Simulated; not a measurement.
Start of a relaxation of polar orthorhombic HfO2 with two Lu and one O vacancy, 48 sites, prepared with a machine-learned potential:

```yaml
crystal:
  lattice:
    - [10.58774, 0.00000, 0.00000]
    - [0.00000, 10.13816, 0.00000]
    - [0.00000, 0.00000, 5.10122]
  atoms:
    - { symbol: Lu, position: [0.25089, 0.36077, 0.28106] }
    - { symbol: Hf, position: [0.26487, 0.86730, 0.26880] }
    - { symbol: Hf, position: [0.76345, 0.36501, 0.25309] }
    - { symbol: Hf, position: [0.77323, 0.87082, 0.25528] }
    - { symbol: Lu, position: [0.49130, 0.36030, 0.73566] }
    - { symbol: Hf, position: [0.48272, 0.87481, 0.77048] }
    - { symbol: Hf, position: [0.98048, 0.36363, 0.76080] }
    - { symbol: Hf, position: [0.98551, 0.86308, 0.75804] }
    - { symbol: Hf, position: [0.23470, 0.13521, 0.77261] }
    - { symbol: Hf, position: [0.23529, 0.63179, 0.76046] }
    - { symbol: Hf, position: [0.73332, 0.13186, 0.76026] }
    - { symbol: Hf, position: [0.73326, 0.63118, 0.75791] }
    - { symbol: Hf, position: [0.01513, 0.13013, 0.27032] }
    - { symbol: Hf, position: [0.01990, 0.63125, 0.25672] }
    - { symbol: Hf, position: [0.51399, 0.13623, 0.25756] }
    - { symbol: Hf, position: [0.52569, 0.65618, 0.27604] }
    - { symbol: O, position: [0.43152, 0.96478, 0.12224] }
    - { symbol: O, position: [0.92618, 0.46950, 0.11026] }
    - { symbol: O, position: [0.93357, 0.96694, 0.10810] }
    - { symbol: O, position: [0.32741, 0.47823, 0.61160] }
    - { symbol: O, position: [0.31393, 0.96503, 0.63077] }
    - { symbol: O, position: [0.81538, 0.46547, 0.61167] }
    - { symbol: O, position: [0.82048, 0.96814, 0.60940] }
    - { symbol: O, position: [0.07000, 0.02608, 0.61389] }
    - { symbol: O, position: [0.07061, 0.52601, 0.60150] }
    - { symbol: O, position: [0.56609, 0.03483, 0.61691] }
    - { symbol: O, position: [0.57382, 0.54209, 0.59029] }
    - { symbol: O, position: [0.18548, 0.03526, 0.12559] }
    - { symbol: O, position: [0.18267, 0.53776, 0.10157] }
    - { symbol: O, position: [0.68121, 0.03029, 0.11132] }
    - { symbol: O, position: [0.66084, 0.52478, 0.09250] }
    - { symbol: O, position: [0.12615, 0.26102, 0.53058] }
    - { symbol: O, position: [0.13574, 0.76334, 0.50734] }
    - { symbol: O, position: [0.63758, 0.26251, 0.50001] }
    - { symbol: O, position: [0.63753, 0.77628, 0.50569] }
    - { symbol: O, position: [0.10558, 0.26266, 0.01808] }
    - { symbol: O, position: [0.11796, 0.77348, 0.00975] }
    - { symbol: O, position: [0.61725, 0.26432, 0.01223] }
    - { symbol: O, position: [0.62194, 0.77325, 0.00671] }
    - { symbol: O, position: [0.36740, 0.24413, 0.00898] }
    - { symbol: O, position: [0.37177, 0.72184, 0.02188] }
    - { symbol: O, position: [0.86126, 0.23170, 0.00801] }
    - { symbol: O, position: [0.86659, 0.72932, 0.00916] }
    - { symbol: O, position: [0.38063, 0.22115, 0.50480] }
    - { symbol: O, position: [0.38867, 0.74198, 0.51766] }
    - { symbol: O, position: [0.88253, 0.23180, 0.50697] }
    - { symbol: O, position: [0.88582, 0.73031, 0.50763] }
```

The numbers are results of PBE (plane waves to 420 eV, PAW), not measurements. Scalar-relativistic, without spin–orbit coupling. Its k-point mesh 2×2×4, Fermi–Dirac width 0.01 eV.

Held fixed: nothing of the cell; free forces relaxed under 0.03 eV/Å.

Problem. What does it relax into, and how much energy is released?

Solution. The energy falls by 0.187 eV, and the end has space group P1.

```yaml
crystal:
  lattice:
    - [10.58110, 0.04279, -0.05114]
    - [0.04097, 10.22190, -0.03289]
    - [-0.02464, -0.01655, 5.14503]
  atoms:
    - { symbol: Lu, position: [0.24737, 0.36118, 0.28887] }
    - { symbol: Hf, position: [0.26496, 0.86652, 0.26905] }
    - { symbol: Hf, position: [0.76245, 0.36500, 0.25281] }
    - { symbol: Hf, position: [0.77279, 0.87037, 0.25252] }
    - { symbol: Lu, position: [0.49265, 0.36203, 0.73879] }
    - { symbol: Hf, position: [0.48304, 0.87614, 0.76965] }
    - { symbol: Hf, position: [0.98064, 0.36465, 0.76130] }
    - { symbol: Hf, position: [0.98584, 0.86461, 0.75637] }
    - { symbol: Hf, position: [0.23568, 0.13502, 0.77849] }
    - { symbol: Hf, position: [0.23505, 0.63161, 0.75993] }
    - { symbol: Hf, position: [0.73341, 0.13072, 0.76208] }
    - { symbol: Hf, position: [0.73391, 0.63061, 0.75544] }
    - { symbol: Hf, position: [0.01444, 0.12918, 0.27079] }
    - { symbol: Hf, position: [0.01890, 0.63176, 0.25296] }
    - { symbol: Hf, position: [0.51291, 0.13656, 0.25835] }
    - { symbol: Hf, position: [0.52799, 0.65838, 0.27513] }
    - { symbol: O, position: [0.43020, 0.96573, 0.12192] }
    - { symbol: O, position: [0.92258, 0.47080, 0.10650] }
    - { symbol: O, position: [0.93314, 0.96635, 0.10942] }
    - { symbol: O, position: [0.33033, 0.48149, 0.60662] }
    - { symbol: O, position: [0.31393, 0.96520, 0.63238] }
    - { symbol: O, position: [0.81756, 0.46676, 0.60654] }
    - { symbol: O, position: [0.81997, 0.96736, 0.60968] }
    - { symbol: O, position: [0.06937, 0.02667, 0.61778] }
    - { symbol: O, position: [0.07153, 0.52414, 0.59406] }
    - { symbol: O, position: [0.56638, 0.03378, 0.61656] }
    - { symbol: O, position: [0.57735, 0.53969, 0.57526] }
    - { symbol: O, position: [0.18570, 0.03549, 0.13116] }
    - { symbol: O, position: [0.18110, 0.53572, 0.09215] }
    - { symbol: O, position: [0.68057, 0.03033, 0.11108] }
    - { symbol: O, position: [0.65506, 0.52371, 0.08141] }
    - { symbol: O, position: [0.12607, 0.25963, 0.53830] }
    - { symbol: O, position: [0.13668, 0.76329, 0.50828] }
    - { symbol: O, position: [0.63823, 0.26184, 0.50201] }
    - { symbol: O, position: [0.64032, 0.77507, 0.50586] }
    - { symbol: O, position: [0.10345, 0.26128, 0.02192] }
    - { symbol: O, position: [0.11747, 0.77352, 0.01198] }
    - { symbol: O, position: [0.61737, 0.26392, 0.01717] }
    - { symbol: O, position: [0.62260, 0.77401, 0.00560] }
    - { symbol: O, position: [0.36791, 0.24658, 0.01667] }
    - { symbol: O, position: [0.37129, 0.72100, 0.02218] }
    - { symbol: O, position: [0.86089, 0.23185, 0.01005] }
    - { symbol: O, position: [0.86694, 0.72932, 0.00732] }
    - { symbol: O, position: [0.37986, 0.21975, 0.51279] }
    - { symbol: O, position: [0.39095, 0.74286, 0.51796] }
    - { symbol: O, position: [0.88252, 0.23190, 0.50878] }
    - { symbol: O, position: [0.88793, 0.73042, 0.50624] }
```
